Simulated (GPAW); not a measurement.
Worked example: self-consistent single point of CaTiS2 (P-3m1, 4 atoms in the cell) in GPAW.

Level of theory: PBEsol+U, GPAW PAW datasets PBEsol (made by gpaw-setup) (plane waves; GPAW).

```xyz
4
Lattice="3.6451 0.0000 0.0000 -1.8226 3.1568 0.0000 0.0000 0.0000 6.5415" Properties=species:S:1:pos:R:3 pbc="T T T"
Ca     0.0000     0.0000     3.2708
Ti     0.0000     0.0000     0.0000
S      0.0000     2.1045     5.1046
S      1.8226     1.0523     1.4369
```

Reference input (self-consistent single point, DFT PBEsol, plane waves, GPAW PAW datasets PBEsol (made by gpaw-setup)): mode = pw; ecut = 850 eV; xc = PBEsol; kpts = 7 7 4; mesh shift (steps) = 0 0 0; occupations.name = fermi-dirac; occupations.width = 0.1 eV; nbands = -12; convergence.density = 1e-05 e/electron; convergence.energy = 1e-05 eV/electron; symmetry.symmorphic = false; symmetry.tolerance = 0.0005. This run's input differs from it in these lines:

```diff
@@ -16,2 +16,3 @@
             xc='PBEsol',
+            setups={'Ti': ':d,3.0'},
             kpts={'size': (7, 7, 4), 'gamma': True},
```

Log, with long lists cut:

```
     iter     time        total  log10-change:
                         energy   eigst   dens
iter:   1 --:--:--   -22.434898
iter:   2 --:--:--   -22.674195   -0.22  -1.26
iter:   3 --:--:--   -22.412562   -1.51  -1.28
iter:   4 --:--:--   -22.376681   -1.77  -1.36
iter:   5 --:--:--   -22.299368   -2.38  -1.45
   [... 16 lines left out ...]
iter:  22 --:--:--   -22.410579   -4.55  -3.18
iter:  23 --:--:--   -22.409321   -4.90  -3.19
iter:  24 --:--:--   -22.410012   -5.31  -3.26
iter:  25 --:--:--   -22.410017   -5.76  -3.34
iter:  26 --:--:--   -22.410069c  -6.20  -3.41
iter:  27 --:--:--   -22.410147c  -5.67  -3.47
   [... lines left out ...]
iter:  31 --:--:--   -22.409939c  -7.58c -4.23
iter:  32 --:--:--   -22.409940c  -8.35c -4.24
iter:  33 --:--:--   -22.409983c  -7.11  -4.24
iter:  34 --:--:--   -22.409999c  -7.89c -4.25
iter:  35 --:--:--   -22.409999c  -8.21c -4.29
iter:  36 --:--:--   -22.410017c  -7.84c -4.34
iter:  37 --:--:--   -22.410052c  -7.24  -4.32
iter:  38 --:--:--   -22.410075c  -7.59c -4.51
iter:  39 --:--:--   -22.410099c  -7.64c -4.56
iter:  40 --:--:--   -22.410100c  -8.05c -4.78
iter:  41 --:--:--   -22.410099c  -8.42c -4.82
iter:  42 --:--:--   -22.410105c  -9.12c -4.96
iter:  43 --:--:--   -22.410111c  -9.23c -5.06c
Converged after 43 iterations.

Dipole moment: (0.000000, -0.000000, 0.000000) |e|*Ang

Energy contributions relative to reference atoms: (reference = -63365.698887)

Kinetic:        +21.254716
Potential:      -18.043955
External:        +0.000000
XC:             -25.148504
Entropy (-ST):   -0.027972
Local:           -0.458381
SIC:             +0.000000
--------------------------
Free energy:    -22.424097
Extrapolated:   -22.410111

Showing only first 2 kpts
 Kpt  Band  Eigenvalues  Occupancy
  0    15      6.03591    2.00000
  0    16      7.11704    2.00000
  0    17      8.70287    0.14829
  0    18      8.70304    0.14806

  1    15      5.79373    2.00000
  1    16      7.67130    1.99917
  1    17      8.81980    0.04854
  1    18      8.81995    0.04847

Fermi level: 8.45040

Gap: 0.317 eV
Transition (v -> c):
   [... lines left out ...]
Direct gap: 0.342 eV
   [... lines left out ...]
Energy (eV): -22.410111

Forces in eV/Ang:
  0 Ca    0.00000    0.00000    0.00000
  1 Ti    0.00000    0.00000    0.00000
  2 S     0.00000    0.00000   -0.08691
  3 S     0.00000   -0.00000    0.08691

Stress tensor:
    -0.000061     0.000000     0.000000
     0.000000    -0.000061     0.000000
     0.000000     0.000000     0.016635
Stress (GPa, Voigt): [-0.0098 -0.0098  2.6652  0.      0.      0.    ]
```

The run converged in 43 iterations. GPAW prints stress with tension positive. Against the reference run the pressure goes from -3.09 to -0.88 GPa and the forces on the two S atoms, along z, reverse direction, their size going from 0.080 to 0.087 eV/Å.

The starting cell comes from a database of computed structures (which also holds hypothetical and non-ambient phases and stackings), without a prior relaxation at this level. Spin polarisation is off, so a magnetic state, if there is one, cannot be reached. The U value is a test value, and with U on an open shell several self-consistent states can exist. The log's gap is the spacing between filled and empty levels on this k-point mesh, and a denser mesh may narrow it. The reference run, without U, has no gap.

Cost on one core of a shared machine: roughly 90 s.
